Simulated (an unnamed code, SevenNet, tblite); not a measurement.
Equilibrium lattice constant a of rutile ZnF2: levels of theory against measurement

Reference value: 4.704 Å (measured, room temperature, not corrected to a static lattice; as tabulated in Kurzydłowski et al. (2020), arXiv:1912.01850).

Task: What do GFN1-xTB, SevenNet-l3i5, LDA, PBE, HSE06 give, and how far is each from the reference?

Result: 
```json
[
 {"level (code)": "GFN1-xTB (tblite)", "value (Å)": "5.033", "difference (%)": "+6.99"},
 {"level (code)": "SevenNet-l3i5 (SevenNet)", "value (Å)": "4.797", "difference (%)": "+1.98"},
 {"level (code)": "LDA (unnamed code)", "value (Å)": "4.630", "difference (%)": "-1.57"},
 {"level (code)": "PBE (unnamed code)", "value (Å)": "4.802", "difference (%)": "+2.08"},
 {"level (code)": "HSE06 (unnamed code)", "value (Å)": "4.740", "difference (%)": "+0.77"}
]
```

The reference is not for a static lattice or low temperature, so close values are not ranked against it. Off by more than 1.25 % (a bound picked here): GFN1-xTB (+6.99 %), SevenNet-l3i5 (+1.98 %), LDA (-1.57 %), PBE (+2.08 %).

The measured value isn't corrected to a static lattice, so vibrations enter the comparison. A static lattice is as a rule a little smaller than the measured one.  GFN1-xTB: the method was fitted mainly to molecules. GFN1-xTB: the run uses a supercell at the zone centre in place of a k mesh. Cutoffs and k meshes differ between the levels. The unnamed code's density-functional and Hartree–Fock values are scalar-relativistic unless marked +SOC, with PAW data made under PBE.

Machine-learned potentials (SevenNet-l3i5) are trained on DFT data, which may include these solids.

Differences are worked out from the printed values.

The unnamed code is a first-principles code.
